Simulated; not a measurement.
Given:

```xyz
2
Lattice="3.8784 0.0000 0.0000 1.9392 3.3588 0.0000 1.9392 -1.1196 3.1877" Properties=species:S:1:pos:R:3 pbc="T T T"
Mg     0.0000     0.0000     0.0000
Se     1.9392     1.1196     1.5938
```

No spin polarisation.

Calculations: plane-wave PAW DFT at the PBE level (unnamed code 420 eV), scalar-relativistic without spin-orbit coupling. k-mesh 10×10×10 (Γ-centred); smearing 0.05 eV (Fermi–Dirac).

**Question.** Predict the pressure, gap character, valence-band top at Γ and electron mass.

**Answer.** 
* **Pressure (mean of the normal stresses, compression positive)**: 3.8 kbar
* **Gap character**: indirect, Γ → F
* **Valence-band top at Γ (three highest levels, from the VBM)**: 0.00, 0.00, -0.06 eV
* **Electron mass**: 0.48 mₑ along k, 0.24 mₑ across (at X)

The cells carry an imposed strain or load. Masses are band curvatures over ±0.01 Å⁻¹ around the edge. Along k means along the line from Γ to the band edge. Stability against distortions was not tested. The cell was made from MgSe in the rock salt structure (space group Fm-3m, No. 225) by this change: biaxial strain −0.42 %, plane normal [111], relaxed out of plane.
